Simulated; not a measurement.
# MgO₂H₂ (P-3m1, No. 164): smallest direct gap on the k points sampled by level of theory

No measured gap is given here.

| level (code) | value (eV) | cell (Å³/atom) |
|---|---|---|
| LDA | 4.67 | 7.39 |
| PBE | 4.15 | 8.52 |
| PBEsol | 4.37 | 7.87 |
| r²SCAN | 5.19 | 8.01 |
| G0W0@HSE06 | 8.40 ± 0.002 | 8.15 |
| G0W0@PBEsol | 7.36 ± 0.003 | 8.15 |

Computed values are for a static lattice.  The ± on the G0W0 values joins only the spread of the basis extrapolation and the last step in k-mesh; it is not the accuracy of the method, whose own error can be far larger. G0W0@HSE06: GW on a hybrid start was not checked against another program. Values are at the level's own relaxed cell; G0W0@HSE06 at the measured cell; G0W0@PBEsol at the measured cell. Cutoffs differ between the levels. The program's density-functional and Hartree–Fock values are scalar-relativistic unless marked +SOC, with PAW data made under PBE.

The program is a quantum-chemistry and plane-wave code.
